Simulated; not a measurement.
H on several surfaces, at the site that PBE finds strongest, against ½ H2(g): adsorption energy (eV) by functional, in the program (plane waves, PAW). All structures are PBE's; the other columns are single points with references at the same level. No spin-orbit coupling, Hubbard U or dispersion. The rows are a random draw from the class, without slabs that broke up and higher cuts of a face.

```json
[
 {"system": "fcc Al (111), top Al, 28 Å² an adsorbate", "PBE (eV)": "0.21", "r2SCAN (eV)": "0.21"},
 {"system": "hcp Ru (0001), hollow Ru-Ru-Ru, 26 Å² an adsorbate", "PBE (eV)": "-0.64", "r2SCAN (eV)": "-0.70"},
 {"system": "fcc Pt (111), hollow Pt-Pt-Pt over Pt at depth 4.6 Å, 27 Å² an adsorbate", "PBE (eV)": "-0.46", "r2SCAN (eV)": "?"},
 {"system": "hcp Ti (0001), hollow Ti-Ti-Ti over Ti at depth 2.2 Å, 30 Å² an adsorbate", "PBE (eV)": "-1.09", "r2SCAN (eV)": "-1.24"},
 {"system": "hexagonal WC (0001) (cut with W on top), hollow W-W-W (reached from a start at bridge W-W), 30 Å² an adsorbate", "PBE (eV)": "-0.89", "r2SCAN (eV)": "-0.99"},
 {"system": "fcc Cu (100), hollow Cu-Cu-Cu-Cu over Cu at depth 1.8 Å, 26 Å² an adsorbate", "PBE (eV)": "-0.15", "r2SCAN (eV)": "-0.23"},
 {"system": "rock-salt TiC (100) (cut with C + Ti on top), top C, 38 Å² an adsorbate", "PBE (eV)": "-0.47", "r2SCAN (eV)": "-0.51"},
 {"system": "fcc Au (111), hollow Au-Au-Au over Au at depth 4.8 Å, 30 Å² an adsorbate", "PBE (eV)": "0.17", "r2SCAN (eV)": "0.15"}
]
```

Fit a straight line y = a·x + b by least squares to the 7 complete rows (x: PBE (eV); y: r2SCAN (eV)).

the means are x̄ = -0.4086 and ȳ = -0.4729; Σ(x − x̄)² = 1.5377 and Σ(x − x̄)(y − ȳ) = 1.6721, so a = 1.087 and b = ȳ − a·x̄ = -0.029. The largest residual is 0.038.

What does the line predict for the withheld row, fcc Pt (111), hollow Pt-Pt-Pt over Pt at depth 4.6 Å, 27 Å² an adsorbate, and what did the calculation give?

the line gives -0.53; the calculation gave -0.54, a miss of -0.01, of the size of the fitted rows' scatter and rounding.

The program is a first-principles code.
